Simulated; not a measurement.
# (Nb,W): NbW

A 16-atom cell of (Nb,W) started in the body-centred cubic structure, site fractions Nb 0.500, W 0.500, short-range order +0.12 among the nearest mixed sites of the first mixed sublattice (0 is random, a negative value favours unlike neighbours), space group P1 at the end.

The mixing enthalpy is taken against the end members in the body-centred cubic type, relaxed in the same cell and mesh.

Level of theory: PBE (plane waves to 420 eV, PAW). Scalar-relativistic, without spin–orbit coupling; the runs are not spin-polarised; with elements this heavy it can move edges by tenths of an eV. Its k-point mesh 5×6×5, Fermi–Dirac width 0.05 eV.

The volume per atom comes out as 16.97 Å³ and the Nb–W bonds (within 1.22 times the sum of covalent radii) comes out as 3.029 Å on average, from 2.758 to 3.284 (58). The W–W bonds (within 1.22 times the sum of covalent radii) comes out as 2.931 Å on average, from 2.751 to 3.235 (27) and the Nb–Nb bonds (within 1.22 times the sum of covalent radii) is 2.965 Å on average, from 2.758 to 3.281 (27). These pairs take in both the first and the second neighbour shell of the body-centred cubic lattice, so the averages differ mainly by how many pairs of each kind fall in each shell, and don't show that Nb–W nearest neighbours are further apart. The mixing enthalpy per site of the mixed sublattice comes out as -45 meV. The departure of the mean lattice parameter from Vegard's line comes out as -0.3 %.

```
CELL_PARAMETERS angstrom
      1.61778    -4.86567    -4.85205
      4.86075     1.61782     4.85858
     -4.84937    -4.85598     1.60899
ATOMIC_POSITIONS crystal
  W  0.87287 0.24840 0.87209
  W  0.93586 0.12521 0.44096
  Nb 0.44064 0.12488 0.93590
  Nb 0.50225 0.00201 0.50194
  W  0.75358 0.50065 0.74912
  W  0.81427 0.37915 0.31477
  Nb 0.31099 0.37402 0.80998
  Nb 0.37657 0.25438 0.37792
  W  0.62866 0.75140 0.62422
  W  0.69101 0.62729 0.18972
  Nb 0.99624 0.99729 0.99765
  W  0.18386 0.62186 0.68431
  Nb 0.24927 0.50035 0.25333
  Nb 0.56665 0.87648 0.06175
  W  0.05709 0.87043 0.56198
  Nb 0.12017 0.74621 0.12437
```
